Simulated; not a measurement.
# A computed series for Ru: response to strain

Base system: Ru in the hcp (Mg type) structure (space group P6_3/mmc, No. 194; a = 2.7219 Å, c = 4.2940 Å; relaxed with 0.1 eV smearing). Axes: x lies along a and z along c of the hexagonal cell.

Strains are applied to the cell and any free atomic positions relax.

Level of theory: PBE, PAW, 420 eV (scalar-relativistic without spin-orbit coupling).

Notes on the quantities. pressure: mean of the normal stresses, compression positive; energy relative to the base: free energy F.

```
case                              pressure  energy relative to the base  shortest interatomic distance
------------------------------  ----------  ---------------------------  -----------------------------
base                               0.0 GPa                   0 meV/atom                        2.661 Å
uniaxial strain ε_xx = −3.00 %    10.3 GPa                 +24 meV/atom                        2.640 Å
uniaxial strain ε_xx = −2.50 %     8.4 GPa                 +16 meV/atom                        2.647 Å
uniaxial strain ε_xx = −2.00 %  (withheld)                 +10 meV/atom                        2.649 Å
uniaxial strain ε_xx = −1.50 %     4.8 GPa                +5.7 meV/atom                        2.652 Å
uniaxial strain ε_xx = −0.50 %  (withheld)                +0.6 meV/atom                     (withheld)
uniaxial strain ε_xx = +0.50 %    -1.5 GPa                +0.6 meV/atom                        2.662 Å
uniaxial strain ε_xx = +1.00 %    -2.9 GPa                +2.3 meV/atom                        2.663 Å
uniaxial strain ε_xx = +1.50 %    -4.3 GPa                +5.2 meV/atom                        2.664 Å
uniaxial strain ε_xx = +2.00 %  (withheld)                +9.1 meV/atom                        2.665 Å
```

**Question.** Fill in the withheld entries from the trend.

**Answer.** 
- uniaxial strain ε_xx = −2.00 %, pressure: 6.6 GPa
- uniaxial strain ε_xx = −0.50 %, pressure: 1.6 GPa
- uniaxial strain ε_xx = −0.50 %, shortest interatomic distance: 2.658 Å
- uniaxial strain ε_xx = +2.00 %, pressure: -5.6 GPa

No phonon test of stability was made. The final runs are not spin-polarised.
